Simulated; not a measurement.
The parent structure is AlAs in the wurtzite structure (space group P6_3mc, No. 186; a = 4.003 Å, c = 6.581 Å; a model cell, its experimental status unchecked).

The change: hydrostatic tension (pressure −2 GPa).

Levels (PAW, earlier PAW set): PBEsol (420 eV, scalar-relativistic without spin-orbit coupling); HSE06 (420 eV, no SOC); PBEsol+SOC (420 eV, spin-orbit coupling included).

One geometry, relaxed with PBEsol, under each level:

The valence-band top lists the three highest levels at Γ (Kramers pairs under SOC), from the VBM.

```csv
level,band gap,lowest conduction level above the VBM at special points,valence-band top at Γ,hole mass,pressure
PBEsol,1.62 eV,Γ 1.62 eV; M 1.68 eV; L 1.84 eV,"0.00, 0.00, -0.12 eV",–,-1.99 GPa
HSE06,___,___,–,–,–
PBEsol+SOC,1.52 eV,Γ 1.52 eV; M 1.58 eV; L 1.74 eV; K 2.05 eV,"0.00, -0.07, -0.36 eV","1.1 mₑ along c, 0.18 mₑ across (at Γ)",-2.00 GPa
```

Question: Give the withheld HSE06 results.

Answer: 
- HSE06, band gap: 2.39 eV
- HSE06, lowest conduction level above the VBM at special points: Γ 2.43 eV; M 2.42 eV; L 2.61 eV

Single points use the geometry relaxed with PBEsol. HSE06 gaps are upper bounds (no full band path). The spin-orbit shifts are approximate. Load acts through the strain it causes; cell and atoms are relaxed under it. Effective masses come from finite differences of ±0.01 Å⁻¹. No phonon test of stability was made. This is not the structure that AlAs has at room temperature and ambient pressure.
